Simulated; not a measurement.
Structures of equal composition on the (100) surface of rock-salt TiC: Mo on all Ti sites of the second plane; Mo on all Ti sites of the top plane. The slabs share one bottom face, and each structure is named by its start. These are constructed structures in small cells; real faces may alloy, dewet or reconstruct in larger ones, and not all known structures of the face are among them. Slabs of about 10 Å with all that they carry, Fermi-Dirac smearing of 0.1 eV. Bottom of the slabs: a bare face, its two planes held. Relaxed from the named starts with such symmetry as they have, on meshes of like density; energies extrapolated to zero smearing; no spin-orbit coupling, no U. Spin-polarised runs, if any, are marked in brackets, and their order is one that fits the cell; the others ran without spin.

Host crystal: rock-salt TiC, a metal or without a clear band gap (PBE).

These are r2SCAN, at the PBE geometry (plane waves to 500 eV, PAW) values and carry that method's errors.

Question: Rank these by energy per 1x1 cell (lowest first), as r2SCAN, at the PBE geometry gives it.

Answer: Mo on all Ti sites of the top plane (0.000 eV), Mo on all Ti sites of the second plane (0.374 eV)
